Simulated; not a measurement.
Start of a relaxation of Si0.875Ge0.125 (zinc blende type, (001) cell of 16 atoms) strained to Ge (held in plane at the lattice of Ge; the alloy is one fixed pattern in a 16-atom cell, repeated, and so ordered):

```xyz
16
Lattice="8.1553 0.0000 0.0000 0.0000 8.1553 0.0000 0.0000 0.0000 5.3200" Properties=species:S:1:pos:R:3 pbc="T T T"
Si     0.0000     0.0000     0.0000
Si     0.0000     4.0777     0.0000
Si     4.0777     0.0000     0.0000
Si     4.0777     4.0777     0.0000
Si     2.0388     0.0000     1.3300
Si     2.0388     4.0777     1.3300
Si     6.1165     0.0000     1.3300
Si     6.1165     4.0777     1.3300
Ge     2.0388     2.0388     2.6600
Si     2.0388     6.1165     2.6600
Si     6.1165     2.0388     2.6600
Si     6.1165     6.1165     2.6600
Si     0.0000     2.0388     3.9900
Ge     0.0000     6.1165     3.9900
Si     4.0777     2.0388     3.9900
Si     4.0777     6.1165     3.9900
```

Method: PBE (plane waves to 420 eV, PAW). No spin–orbit coupling. Its k-point mesh 4×4×6, Fermi–Dirac width 0.01 eV.

Held fixed: cell quantities a, b, angles; free forces relaxed under 0.015 eV/Å.

Task: What does it relax into, and how much energy is released?

Result: The energy falls by 0.063 eV, and the end has space group P2_1/m, which the start had and the run cannot lower.

```xyz
16
Lattice="8.1553 0.0000 0.0000 0.0000 8.1553 0.0000 0.0000 0.0000 5.2976" Properties=species:S:1:pos:R:3 pbc="T T T"
Si    -0.0087     0.0206     0.0250
Si    -0.0087     4.0571     0.0250
Si     4.0865    -0.0033    -0.0078
Si     4.0865     4.0810    -0.0078
Si     2.0475    -0.0206     1.2994
Si     2.0475     4.0982     1.2994
Si     6.1076     0.0033     1.3322
Si     6.1076     4.0743     1.3322
Ge     2.0434     2.0388     2.6567
Si     2.0689     6.1165     2.6193
Si     6.1112     2.0388     2.6609
Si     6.0870     6.1165     2.6243
Si    -0.0300     2.0388     4.0028
Ge    -0.0046     6.1165     3.9654
Si     4.1071     2.0388     3.9977
Si     4.0830     6.1165     3.9611
```
